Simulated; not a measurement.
# Formation energy of FeCo (CsCl type, Pm-3m) from the elements: levels of theory

We look at the formation energy of FeCo (CsCl type, Pm-3m) from the elements. Reaction: Co (hcp) + Fe (bcc) → FeCo (CsCl type). Negative: the products are lower in energy. The value is per atom of the solid.

FeCo (CsCl type, Pm-3m), 2 atoms in the cell; spin state with PBE: parallel moments, net moment 4.5 μB a cell. Conventional cell: a = 2.8443 Å, b = 2.8443 Å, c = 2.8443 Å, α = 90.00°, β = 90.00°, γ = 90.00°.

Co (hcp, P6₃/mmc), 2 atoms in the cell; spin state with PBE: parallel moments, net moment 3.2 μB a cell.

Fe (bcc, Im-3m), 1 atom in the cell; spin state with PBE: net moment 2.2 μB a cell.

Method: PAW, neutral cells at 0 K with nuclei at rest, on structures from PBE. The program runs with its PAW set soft_1. Other levels take these structures, unless marked own geometry. The lattices are those relaxed with PBE, so at other levels the solids can be strained, which adds to the spread. A dispersion term (D3(BJ), or D4 for r2SCAN) was computed beside these levels and is taken off wherever the name lacks it. Space groups of crystals are read within 0.01 Å. Spin states are those reached from the starting moments, not proven ground states. Where moments are parallel, another order may lie lower. The state moves with the level: Co (hcp) has a net moment of 3.5 μB with r2SCAN+D4 and 3.2 μB with PBE; Fe (bcc) has a net moment of 2.6 μB with r2SCAN+D4 and 2.2 μB with PBE. The state moves with the level: Co (hcp) has a net moment of 3.5 μB with r2SCAN (own geometry) and 3.2 μB with PBE; Fe (bcc) has a net moment of 2.6 μB with r2SCAN (own geometry) and 2.2 μB with PBE.

```tsv
Level	value (eV/atom)
PBE	-0.07
PBE+D3(BJ)	-0.05
LDA	?
PBEsol	-0.03
RPBE	?
r2SCAN+D4	-0.24
r2SCAN (own geometry)	-0.23
```

Q: Fill in the missing entries.

A: 
- LDA, value (eV/atom): 0.02
- RPBE, value (eV/atom): -0.09

The levels shown span 0.26 eV/atom, from r2SCAN+D4 (-0.24) to LDA (0.02).

Rough cost of one single point on Co (hcp), against PBEsol's on the same shared machine and with each level's own mesh and cutoff: r2SCAN about 3 times.
